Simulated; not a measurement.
## Ga(P,As) alloys, zinc blende start, 64-atom cells

Cells and atoms relaxed. Order is of the mixed sites (0 random, negative unlike neighbours favoured); cells of high symmetry are ordered arrangements. Sheared cells and those that changed their type are left out. Enthalpies are against end members in the zinc blende type.

The numbers are results of PBE (plane waves to 420 eV, PAW), not measurements. Spin–orbit coupling is left out; PBE gaps are too small against experiment.

| site fractions | space group | order in the first shell | volume (Å³/atom) | mixing enthalpy (meV a site of the first mixed sublattice) | PBE gap (eV) |
|---|---|---|---|---|---|
| (1) P 0.125, As 0.875 | P1 | -0.10 | [?] | 6 | 0.32 |
| (2) P 0.250, As 0.750 | P1 | -0.14 | 22.94 | 10 | 0.48 |
| (3) P 0.500, As 0.500 | P1 | 0.00 | 22.21 | 15 | 0.82 |
| (4) P 0.500, As 0.500 | P1 | +0.21 | 22.22 | 16 | 0.81 |
| (5) P 0.500, As 0.500 | P1 | -0.25 | 22.21 | 12 | 0.84 |
| (6) P 0.500, As 0.500 | P1 | -0.06 | 22.22 | 13 | 0.82 |
| (7) P 0.750, As 0.250 | P1 | +0.08 | 21.53 | 11 | 1.17 |
| (8) P 0.875, As 0.125 | P1 | 0.00 | 21.19 | 6 | 1.37 |

Question: Some entries are withheld; supply them.

Answer: 
- (1) P 0.125, As 0.875, volume (Å³/atom): 23.32
